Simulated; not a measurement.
**Reaction energy: levels of theory**

This concerns the reaction energy. Reaction: Fe2O3 (corundum) + 3 H2 (gas) → 2 Fe (bcc) + 3 H2O (gas). Negative: the products are lower in energy.

Fe2O3 (corundum, R-3c), 10 atoms in the cell; spin state with PBE: moments up on 2 and down on 2 atoms, net moment 0.0 μB a cell. Conventional cell: a = b = 5.0068 Å, c = 13.8703 Å, α = β = 90.00°, γ = 120.00°.

Fe (bcc, Im-3m), 1 atom in the cell; spin state with PBE: net moment 2.2 μB a cell.

The program with PAW potentials; structures come from PBE relaxations, nuclei static, no net charge. The program runs with its default PAW set. Other levels take these structures, unless marked own geometry. The lattices are those relaxed with PBE, so at other levels the solids can be strained, which adds to the spread. A dispersion term (D3(BJ), or D4 for r2SCAN) was computed beside these levels and is taken off wherever the name lacks it. The d electrons get no Hubbard U. Spin states are those reached from the starting moments, not proven ground states. The state moves with the level: Fe (bcc) has a net moment of 2.6 μB with r2SCAN (own geometry) and 2.2 μB with PBE.

```tsv
Functional	value (eV)
PBE	-1.14
PBE+D3(BJ)	-1.04
LDA	-1.12
PBEsol	-1.32
RPBE	-1.31
r2SCAN (own geometry)	[?]
```

**Question.** Fill in the missing entries.

**Answer.** 
- r2SCAN (own geometry), value (eV): 0.96

The levels span 2.28 eV, from PBEsol (-1.32) to r2SCAN (own geometry) (0.96). They disagree on the sign.
